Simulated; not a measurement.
**A computed series for TiN: response to strain**

The parent structure is TiN in the rock salt structure (space group Fm-3m, No. 225; relaxed with 0.1 eV smearing).

```yaml
crystal:
  lattice:
    - [0.00000, 2.12379, 2.12379]
    - [2.12379, 0.00000, 2.12379]
    - [2.12379, 2.12379, 0.00000]
  atoms:
    - { symbol: N, position: [0.00000, 0.00000, 0.00000] }
    - { symbol: Ti, position: [0.50000, 0.50000, 0.50000] }
```

Cartesian axes are those of the cell as printed.

Strains are applied to the cell and any free atomic positions relax; under biaxial strain the out-of-plane vector relaxes too.

All numbers come from Kohn–Sham DFT with the PBE functional, run with PAW and 420 eV plane waves, spin-orbit coupling left out.

Notes on the quantities. pressure: mean of the normal stresses, compression positive.

```csv
change,space group,volume per atom,pressure
base,Fm-3m (No. 225),9.58 Å³,0.0 GPa
"biaxial strain −4.72 %, plane normal [001], relaxed out of plane",I4/mmm (No. 139),8.89 Å³,27.8 GPa
"biaxial strain −4.61 %, plane normal [001], relaxed out of plane",I4/mmm (No. 139),8.90 Å³,27.0 GPa
isotropic strain −5.73 %,Fm-3m (No. 225),8.03 Å³,71.1 GPa
isotropic strain −3.83 %,Fm-3m (No. 225),8.52 Å³,41.5 GPa
isotropic strain −0.89 %,Fm-3m (No. 225),9.33 Å³,7.8 GPa
isotropic strain +1.28 %,Fm-3m (No. 225),9.95 Å³,-9.7 GPa
uniaxial strain ε_zz = +2.01 %,I4/mmm (No. 139),9.77 Å³,[?]
tensor shear ε_xz = +1.63 %,Immm (No. 71),9.58 Å³,0.1 GPa
tensor shear ε_xz = +0.22 %,Immm (No. 71),9.58 Å³,0.0 GPa
```

Problem. What belongs in the blanks?

Solution. 
- uniaxial strain ε_zz = +2.01 %, pressure: -5.0 GPa

Whether these cells are dynamically stable was not tested. The final runs are not spin-polarised. An odd electron count without spin: TiN.
